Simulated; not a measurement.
**Worked sum: formation energy of AgI (wurtzite, P6₃mc) from the elements**

We look at the formation energy of AgI (wurtzite, P6₃mc) from the elements. Reaction: I (Cmce) + Ag (fcc) → AgI (wurtzite). The sign is products less reactants. The value is per atom of the solid.

AgI (wurtzite, P6₃mc), 4 atoms in the cell, strained: lattice held at the given values. Conventional cell: a = 4.6586 Å, b = 4.6586 Å, c = 7.5527 Å, α = 90.00°, β = 90.00°, γ = 120.00°.

Method: PAW, neutral cells at 0 K with nuclei at rest, on structures from PBE+D3(BJ). The program runs with its default PAW set. Other levels take these structures. The lattices are those relaxed with PBE+D3(BJ) or held as stated, so at other levels the solids can be strained, which adds to the spread. A dispersion term (D3(BJ), or D4 for r2SCAN) was computed beside these levels and is taken off wherever the name lacks it. Spin-orbit coupling is left out.

Total energies of the cells in eV, at zero smearing width. They compare only within one column; the weights balance every element.

```tsv
cell	atoms	weight	PBE	LDA
AgI (wurtzite)	4	+2	-30208.00262	-29628.45746
I (Cmce)	4	−1	-30051.49484	-29423.38788
Ag (fcc)	1	−4	-7590.53832	-7458.13529
```

PBE: 2 × (-30208.00262) − (-30051.49484) − 4 × (-7590.53832) = -2.357 eV; dividing by 8 atoms gives -0.29 eV/atom.

LDA: 2 × (-29628.45746) − (-29423.38788) − 4 × (-7458.13529) = -0.986 eV; dividing by 8 atoms gives -0.12 eV/atom.

What follows from the PBE value: A formula unit of AgI has 2 atoms, so it forms with -0.2946 × 2 = -0.589 eV, or -56.8 kJ/mol at 96.485 kJ/mol per eV.
